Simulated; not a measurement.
Here is the system:

```xyz
2
Lattice="0.0000 3.1749 3.3657 3.1749 0.0000 3.3657 3.1749 3.1749 0.0000" Properties=species:S:1:pos:R:3 pbc="T T T"
Hg     0.0000     0.0000     0.0000
Te     1.5874     1.5874     1.6829
```

The numbers are results of PBEsol, rigid bands (plane waves, PAW, scalar-relativistic), not measurements. Condition of this run: biaxial stress xx = yy = 1 GPa (compression positive) (the target of the relaxation). Geometry: cell and atoms relaxed with PBEsol, then loaded as said.

Problem. Is this a good metal at this level?

Solution. No. No gap is resolved, and few carriers conduct, as in a semimetal or a zero-gap semiconductor. N(E_F) = 0.0155 states/eV a cell at 300 K and the Drude plasma energy along the best axis is 0.26 eV, against 9 to 13 eV for Cu, Ag and Al at such levels.

Spin-orbit coupling is left out; it can open or close a small gap.
